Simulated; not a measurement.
Starting geometry of a relaxation of a model of amorphous In₉Ga₉Zn₉O₃₉Mo, as a machine-learned potential (CHGNet) left it. It is a model cell: composition and starting density were chosen by hand, and all elements were melted together.

```xyz
67
Lattice="9.4757 0.0000 0.0000 0.0000 9.4757 0.0000 0.0000 0.0000 9.4757" Properties=species:S:1:pos:R:3 pbc="T T T"
In     6.1308     6.0864     8.2069
In     0.2929     6.0701     6.4362
In     5.2381     2.9811     9.1247
In     8.3361     1.6076     8.6804
In     2.0587     2.5157     3.4934
In     6.7439     9.0717     0.7821
In     8.5572     0.8799     3.9242
In     8.6440     7.2077     3.4816
In     2.5913     5.9329     3.2445
Ga     1.0468     9.3110     1.5584
Ga     5.5016     8.2935     3.8737
Ga     6.7683     2.7589     6.2646
Ga     4.2093     1.0233     1.7805
Ga     7.5805     8.4013     6.5420
Ga     3.6333     7.0841     6.5575
Ga     5.0060     3.0032     3.6501
Ga     3.6741     7.8358     0.4240
Ga     0.4212     2.6763     6.3550
Zn     4.9403     0.2524     7.2541
Zn     2.2069     2.0347     9.1039
Zn     2.3646     5.2134     9.1707
Zn     6.3033     5.7632     1.8054
Zn     2.7206     9.2469     4.6173
Zn     6.2241     5.5281     5.1764
Zn     1.4177     8.9554     7.6822
Zn     9.1949     7.0076     0.1044
Zn     3.5800     3.7045     6.4032
O      3.1135     6.2765     1.2005
O      8.7650     8.5430     5.1043
O      3.9873     1.2826     3.7387
O      4.9992     2.2134     6.7476
O      7.0762     3.1957     8.0596
O      8.1915     5.2199     2.5230
O      3.6333     4.1854     4.0631
O      3.7207     7.4509     4.4285
O      0.3320     5.0231     0.1702
O      6.4364     3.6181     4.6437
O      5.5100     4.9410     0.3164
O      2.1746     8.8685     0.0594
O      7.0535     9.2034     2.9580
O      5.2757     2.6100     1.8782
O      0.8281     6.1852     4.3864
O      8.2856     1.6796     5.8816
O      9.3664     2.7377     3.2521
O      0.8132     1.5077     7.8721
O      3.2063     3.5396     8.5170
O      0.4712     7.5156     1.8649
O      4.7023     8.6173     1.9173
O      8.9816     4.1935     6.5332
O      4.9780     0.8550     9.4483
O      7.0824     9.4748     8.0220
O      5.8747     8.8004     5.6513
O      7.3944     6.4738     6.5583
O      2.9929     8.9488     6.5331
O      2.3777     1.5254     1.4704
O      9.3600     7.7783     7.7429
O      2.0534     2.6308     5.6062
O      8.8272     0.3686     0.8517
O      1.2111     0.3122     3.4726
O      7.2010     7.0541     0.4201
O      4.7576     5.4890     6.5053
O      1.6709     4.1957     2.2086
O      4.6160     7.6630     8.2702
O      2.2215     6.1181     7.3414
O      6.3971     6.6348     3.5615
O      8.1995     2.9460     0.8873
Mo     9.2864     4.0488     1.7301
```

Level of theory: PBE, scalar-relativistic without spin-orbit coupling (plane waves to 420 eV, PAW). Sampling: the zone centre alone; Fermi-Dirac width 0.02 eV; no spin polarisation. The cell may change its shape at fixed volume.

Neighbours within In-In 3.12 Å, In-Ga 2.90 Å, In-Zn 2.90 Å, In-O 2.60 Å, In-Mo 3.08 Å, Ga-Ga 2.68 Å, Ga-Zn 2.68 Å, Ga-O 2.36 Å, Ga-Mo 2.86 Å, Zn-Zn 2.68 Å, Zn-O 2.42 Å, Zn-Mo 2.86 Å, O-O 1.58 Å, O-Mo 2.42 Å, Mo-Mo 3.04 Å count as bonded. Two cations that share two anions don't count as bonded, nor two that share one unless they lie closer than In-In 3.04 Å, In-Ga 2.82 Å, In-Zn 2.82 Å, In-Mo 3.00 Å, Ga-Ga 2.61 Å, Ga-Zn 2.61 Å, Ga-Mo 2.78 Å, Zn-Zn 2.61 Å, Zn-Mo 2.78 Å, Mo-Mo 2.95 Å.

Problem. What does the relaxation do?

Solution. The energy falls by 17 meV/atom in 27 steps, and the largest force component goes from 0.73 to 0.028 eV/Å. The run converged. The cubic cell distorts at fixed volume: the diagonal elements of its lattice matrix go from 9.4757 Å each to 9.566, 9.843 and 9.038 Å (x, y, z), and off-diagonal elements of up to 0.15 Å in size appear. Stress components of up to 1.5 GPa stay. Mean coordination at one set of cut-offs (metal atoms count anions alone where O, N, F or Cl are present): In 5.44 to 5.44, Ga 4.56 to 4.78, Zn 4.22 to 4.00, O 3.41 to 3.41, Mo 5.00 to 5.00.

Problem. How do the atoms move (Å, apart from the cell's own change and a common shift)?

Solution. 
| atom | dx | dy | dz |
|---|---|---|---|
| O31 | 0.20 | 0.09 | -0.73 |
| O40 | -0.41 | 0.38 | -0.06 |
| Zn19 | 0.28 | 0.34 | -0.24 |
| Ga12 | 0.31 | 0.30 | -0.14 |
| O32 | -0.18 | -0.34 | -0.02 |
| Ga16 | 0.01 | -0.16 | 0.35 |
| In2 | -0.05 | -0.23 | 0.30 |
| O37 | 0.12 | 0.30 | -0.17 |
| In7 | -0.08 | -0.01 | -0.30 |
| O66 | 0.16 | 0.17 | -0.19 |
| O42 | 0.03 | -0.19 | 0.22 |
| O58 | -0.07 | 0.10 | 0.26 |
| In3 | 0.08 | 0.06 | 0.27 |
| In8 | 0.14 | -0.15 | 0.15 |
| O41 | -0.12 | -0.08 | 0.20 |
| O28 | 0.14 | -0.14 | 0.13 |
| O49 | -0.08 | -0.19 | 0.11 |
| O39 | -0.13 | -0.19 | 0.05 |
| O30 | -0.15 | -0.16 | 0.04 |
| Zn20 | 0.10 | 0.04 | -0.19 |
| O65 | 0.07 | 0.20 | -0.02 |
| O43 | 0.00 | 0.02 | -0.21 |
| O38 | 0.21 | -0.02 | 0.03 |
| Ga17 | -0.14 | -0.14 | 0.08 |
| O29 | -0.13 | 0.06 | -0.13 |
| O52 | -0.07 | -0.15 | 0.09 |
| In6 | -0.18 | -0.02 | -0.07 |
| In9 | 0.01 | -0.12 | 0.14 |
| O36 | 0.07 | 0.16 | -0.03 |
| Ga18 | -0.03 | -0.11 | -0.14 |
| Zn24 | -0.12 | 0.11 | -0.07 |
| O50 | -0.02 | 0.13 | -0.12 |
| Zn21 | 0.08 | -0.10 | 0.11 |
| O63 | -0.05 | -0.09 | 0.13 |
| O46 | 0.15 | -0.01 | -0.05 |
| O48 | -0.15 | 0.00 | -0.03 |
| O47 | 0.02 | 0.07 | 0.13 |
| O34 | 0.00 | -0.08 | 0.12 |
| Zn27 | 0.01 | 0.13 | -0.05 |
| O55 | -0.03 | -0.06 | -0.13 |
| Zn22 | 0.07 | 0.08 | 0.06 |
| O64 | 0.03 | -0.08 | 0.08 |
| Ga14 | 0.06 | -0.10 | 0.00 |
| O54 | -0.08 | -0.06 | 0.05 |
| O59 | -0.06 | 0.08 | 0.03 |
| O44 | 0.05 | 0.05 | -0.08 |
| Zn26 | 0.01 | 0.06 | 0.08 |
| O60 | 0.02 | 0.09 | 0.03 |
| In5 | 0.04 | -0.08 | -0.05 |
| Ga11 | -0.05 | 0.08 | -0.04 |
| In1 | -0.03 | 0.09 | 0.02 |
| Zn25 | -0.08 | -0.02 | -0.05 |
| Mo67 | 0.04 | 0.08 | -0.01 |
| O45 | -0.05 | -0.08 | -0.02 |
| O61 | 0.00 | 0.09 | 0.02 |
| O62 | 0.04 | -0.05 | -0.07 |
| O35 | -0.07 | -0.05 | 0.02 |
| In4 | 0.02 | -0.08 | 0.03 |
| Ga15 | -0.05 | 0.04 | 0.06 |
| O53 | 0.06 | -0.06 | 0.00 |
| O33 | 0.07 | 0.04 | -0.01 |
| Zn23 | -0.04 | -0.06 | -0.01 |
| Ga13 | -0.03 | -0.04 | 0.01 |
| O51 | 0.04 | -0.01 | -0.03 |
| O56 | -0.02 | -0.03 | -0.03 |
| O57 | 0.00 | 0.01 | 0.04 |
| Ga10 | 0.01 | 0.02 | 0.03 |
